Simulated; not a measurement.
CdTe under load (space group R3m), the program with r2SCAN with spin-orbit coupling, rigid bands. Condition of this run: uniaxial stress along [111] of -3.5 GPa (compression positive) (the target of the relaxation). Band gap 0.66 eV, N_c = 6.85e17 cm⁻³ and N_v = 4.91e18 cm⁻³ at 300 K, conductivity masses of 0.0948 mₑ (electrons) and 0.283 mₑ (holes), both averaged over directions; under this load the holes are much heavier along [111] than across it. Take k_BT = 0.02585 eV.

Problem. A film of it is 5 nm thick. Estimate the confinement energies in an infinite well.

Solution. ħ²π²/(2m t²) = 0.376 eV·nm²/(m/mₑ × t²) gives 159 meV for electrons and 53.1 meV for holes, so the gap would widen to about 0.87 eV. Finite barriers and nonparabolic bands lower this, and with several valleys or bands the heaviest mass along the normal sets the lowest level, not this average.

Problem. What built-in voltage has an abrupt junction with N_A = 1e16 and N_D = 1e17 cm⁻³, all dopants ionised?

Solution. V_bi = E_g/e − (k_BT/e) ln(N_c N_v/(N_A N_D)) = 0.66 − 0.02585 × 8.12 = 0.45 V, for the computed gap.

Problem. What thermal injection velocity √(2k_BT/πm) limits a ballistic channel?

Solution. 1.75e7 cm/s for electrons and 1.01e7 cm/s for holes, a ratio of √(m_h/m_e) = 1.73, for dilute carriers and the averaged masses. The holes' true value depends on the channel's direction, and is lower along [111] than across it.

Rigid bands with the computed gap; masses take one relaxation time for all states. Geometry: cell and atoms relaxed with PBEsol.
